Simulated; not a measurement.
H2O on the 1x1 (100) surface of rock-salt TiC (cut with top plane C + Ti), one in a 2x2 cell, energies for each (37.6 Å²). Energies are against H2O(g), without zero-point or thermal terms; each row is named by its start. No converged result for: 1 more start.

Host crystal: rock-salt TiC, a metal or without a clear band gap (PBE).

Method: PBE (plane waves to 420 eV, PAW).

Slab: 35 atoms, 6.6 Å thick at the start under the adsorbate (thin: gaps and levels are the slab's own); k 5x5x1, smearing 0.1 eV, dipole-corrected; 16 atoms held, the rest relaxed; each run with such symmetry as its start has; no spin, no spin-orbit, no U, no dispersion correction.

A negative adsorption energy means that the adsorbate is more stable on the surface than in its reference. Starts that drift may end in the same place. Heights count from the host atoms within 0.3 Å of the top one.

```json
[
 {"starting site": "top C", "E_ads (eV)": "-0.04", "height (Å)": "3.56", "nearest host atom (Å)": "C 3.70", "bonded to": "none within bonding distance", "Δ work function (eV)": "0.27", "lateral drift (Å)": "1.2"},
 {"starting site": "top Ti", "E_ads (eV)": "-0.43", "height (Å)": "2.36", "nearest host atom (Å)": "Ti 2.37", "bonded to": "Ti", "Δ work function (eV)": "-0.35", "lateral drift (Å)": "0.2"},
 {"starting site": "hollow C-C-Ti-Ti", "E_ads (eV)": "-0.04", "height (Å)": "3.60", "nearest host atom (Å)": "C 3.75", "bonded to": "none within bonding distance", "Δ work function (eV)": "0.24", "lateral drift (Å)": "0.3"}
]
```
